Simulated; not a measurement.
Consider CsPbCl₃ in the cubic perovskite structure (space group Pm-3m, No. 221; a = 5.736 Å). Axes: x, y, z lie along the cube axes.

Now apply this change: uniaxial stress, 2 GPa tension along x; all other stress components relax to zero.

Levels (PAW, earlier PAW set): PBE (420 eV, no spin-orbit coupling); PBE+SOC (420 eV, noncollinear with spin-orbit coupling).

The geometry is relaxed with PBE.

PBE band gap: 2.06 eV
PBE electron mass: 0.14 mₑ along x, 0.93 mₑ across (at A)
PBE hole mass: 0.34 mₑ along x, 0.21 mₑ across (at A)
PBE pressure: -0.67 GPa

With PBE+SOC at the same geometry, the band gap drops by 0.99 eV, from 2.06 eV to 1.07 eV; the electron mass goes from 0.14 mₑ along x, 0.93 mₑ across (at A) to 0.21 mₑ (at A); the hole mass goes from 0.34 mₑ along x, 0.21 mₑ across (at A) to 0.28 mₑ along x, 0.17 mₑ across (at A); the pressure falls (becomes more negative) by 0.066 GPa, from -0.67 GPa to -0.73 GPa.

Single points use the geometry relaxed with PBE. The spin-orbit shifts are approximate. Spin-orbit coupling, missing from the scalar runs, can matter with Pb. Load acts through the strain it causes; cell and atoms are relaxed under it. Effective masses come from finite differences of ±0.01 Å⁻¹. Stability under load was not tested beyond the relaxation. Many cubic perovskites are stable only at high temperature; tilts and polar distortions were not tested. This is not the structure that CsPbCl3 has at room temperature and ambient pressure.
